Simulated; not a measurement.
Results of r²SCAN (plane waves, PAW) for cubic perovskite CsPbF₃.

Settings: plane-wave cutoff 560 eV, 8×8×8 k mesh, Fermi–Dirac smearing 0.01 eV, scalar-relativistic PAW data made under PBE.

The volume scan:

| V (Å³/atom) | E − E_lowest (meV/atom) | P (GPa) |
|---|---|---|
| 21.221 | 13.07 | 3.29 |
| 21.672 | 5.58 | 2.06 |
| 22.124 | 1.34 | 0.97 |
| 22.575 | 0.00 | 0.00 |
| 23.027 | 1.26 | -0.87 |
| 23.479 | 4.80 | -1.64 |
| 23.930 | 10.40 | -2.32 |

**Question.** Fit the third-order Birch–Murnaghan equation and give B0 and B′.

**Answer.** V0 = 22.574 Å³/atom, B0 = 45.8 GPa, B′ = 4.8 (fit to the energies at full precision).

Spin–orbit coupling is not included; it can shift volumes and moduli of such heavy elements.
